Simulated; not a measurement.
Start from black phosphorus, P (space group Cmce, No. 64; a = 3.3510 Å, b = 9.8876 Å, c = 3.8192 Å; layered, stacked along the Cartesian y axis; relaxed with 0.1 eV smearing). Axes: x, y, z lie along a, b, c of the conventional cell. At this level the relaxed cell is strongly contracted along b and c and has no gap, whereas real black phosphorus at ambient pressure is a semiconductor; the results below hold for the contracted cell.

Method: plane-wave PAW DFT at the PBEsol-D3(BJ) level (unnamed code 420 eV), no spin-orbit coupling, earlier PAW set.

Before the change:

| Item | Value |
|---|---|
| Shortest interatomic distance | 2.235 Å |
| Band gap | zero |

Now apply this change: a pure shear with ε_yz = ε_zy = 0.0196; the atoms relax in the strained cell.

**Question.** What does the calculation give for the largest internal atomic displacement after the change?

**Answer.** The largest internal atomic displacement amounts to 0.039 Å.

**Question.** Predict the new stress.

**Answer.** The stress (xx, yy, zz, yz, xz, xy; compression positive) comes out as (0.1, 0.1, 0.0, -0.8, 0.0, 0.0) GPa.

**Question.** Predict the new shortest interatomic distance.

**Answer.** The shortest interatomic distance is nearly the same (2.236 Å after the change, 2.235 Å before).

**Question.** How does this affect the band gap?

**Answer.** The band gap stays zero.

Stability against distortions was not tested.
